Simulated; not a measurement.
## BaS under a change: biaxial strain −2.08 %, plane normal [111], relaxed out of plane

The parent structure is BaS in the rock salt structure (space group Fm-3m, No. 225; a = 6.331 Å). Axes: x, y, z lie along the cube axes.

Perturbation: compressive biaxial strain of 2.08 % in the plane normal to [111], as in epitaxy on a mismatched substrate; the out-of-plane cell vector and the atoms relax.

Method: PBEsol (PAW; 420 eV plane waves; without spin-orbit coupling). Settings: 9×9×9 k-points, 0.05 eV Fermi–Dirac smearing.

```tsv
quantity	base	changed	shift
volume per atom	31.73 Å³	31.03 Å³	-0.70 Å³
space group	Fm-3m (No. 225)	R-3m (No. 166)	–
shortest interatomic distance	3.166 Å	3.143 Å	-0.0222 Å
energy relative to the base (free energy F)	0 meV/atom	+6.4 meV/atom	+6.4 meV/atom
pressure (mean of the normal stresses, compression positive)	0.01 GPa	1.05 GPa	+1.04 GPa
band gap	2.04 eV	1.96 eV	-0.08 eV
gap character	–	indirect, Γ → F	–
valence-band top at Γ (three highest levels, from the VBM)	0.00, 0.00, 0.00 eV	0.00, 0.00, -0.10 eV	–
out-of-plane strain	–	+2.00 %	–
ratio −ε⊥/ε∥	–	0.96	–
mean in-plane stress (compression positive)	–	+1.6 GPa	–
```

No phonon test of stability was made. Labels are those of the standard path for the cell's own space group.
